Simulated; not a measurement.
Surface: Ge(100) surface of dimers buckled in the p(2x2) pattern, one row of 4 dimers, 4 layers, bottom layer H-capped and fixed; cell 8.1 x 16.1 Å; about 5 Å thick over the host's atoms, 24 atoms held; the lower dihydride is canted and the layers over it are shifted sideways by a few tenths of an Å, alike in all states. All values below come from PBE-D3(BJ) (plane waves to 420 eV, PAW). Sampling: 2x1x1 k points. Some slab states were started with spin and the others were run without it. Results hold for this slab, coverage and mesh. No zero-point or entropy terms are included. Each state was relaxed from one prepared geometry.

One CF2 a cell is brought to Ge(100) with buckled dimers. Relaxed result near the molecule:

```csv
atom,x (Å),y (Å),z (Å)
Ge(24),0.841,9.070,6.887
Ge(26),4.245,9.069,6.298
C(a0),2.818,9.067,7.707
F(a1),2.865,7.956,8.525
F(a2),2.865,10.170,8.536
```

Task: What is the adsorption energy against the free CF2 and the slab before, and how much of it is dispersion?

Result: -1.83 eV (negative: bound); the D3 term gives -0.19 eV of it. Bonds to the surface: Ge(24)-C(a0) 2.14 Å, Ge(26)-C(a0) 2.01 Å.
